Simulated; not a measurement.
The parent structure is PtS$_{2}$ in the CdI2 type structure (space group P-3m1, No. 164; a = 3.5595 Å, c = 4.3823 Å; layered; relaxed with 0.1 eV smearing). Axes: x lies along a and z along c of the hexagonal cell.

Level of theory: PBEsol-D3(BJ) (PAW; 420 eV plane waves; without spin-orbit coupling). At this level the layers of PtS$_{2}$ sit much closer together than measured, and the bands overlap, whereas the real crystal is a semiconductor.

The change: uniaxial strain ε_zz = +4.35 %, all other strain components held at zero, atoms relaxed at fixed cell.

### Question
Predict the stress tensor and what it implies for the stiffness.

### Answer
Stress of the strained cell less that of the base (GPa, compression positive):
```
   -1.6     0.0     0.0
    0.0    -1.6     0.0
    0.0     0.0    -2.6
```

Then −Δσ_ii/ε with ε = 0.0435 gives secant stiffness values (nonlinear terms included at this strain): C33 ≈ 60 GPa, C13 ≈ 38 GPa and C23 ≈ 38 GPa. They belong to the too short layer spacing of this level of theory and shouldn't be taken as those of real PtS$_{2}$.

As a check, the harmonic strain energy −½ V₀ Δσ:ε is 5.7 meV/atom; the computed energy rise is 6.4 meV/atom.

Stability against distortions was not tested. All final runs are without spin polarisation.
